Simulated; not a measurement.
## A computed series for PbS: element substitutions

Base system: PbS in the rock salt structure (space group Fm-3m, No. 225; a = 6.009 Å).

Each row replaces one element on all its sites; cell and atoms are relaxed.

Computed with PBE, PAW, 420 eV (scalar-relativistic without spin-orbit coupling), earlier PAW set.

Candidates:
(a) S → Pt
(b) Pb → Se
(c) Pb → Re
(d) Pb → Bi

Base values:

- Volume per atom = 27.12 Å³

Order them by volume per atom, highest first.

(d) Pb → Bi (26.37 Å³), (a) S → Pt (23.39 Å³), (b) Pb → Se (19.94 Å³), (c) Pb → Re (15.07 Å³)

The magnetic state is the one reached from the starting moments; the real material's order can differ, and small cells can't hold many antiferromagnetic ones. No phonon test of stability was made. As relaxed here, PtPb, ReS and BiS are hypothetical phases, not in the database extracts checked. For SeS in this form, whether it has been made was not checked. Spin-polarised in the final run: ReS; the other runs are not. An odd electron count without spin: BiS.
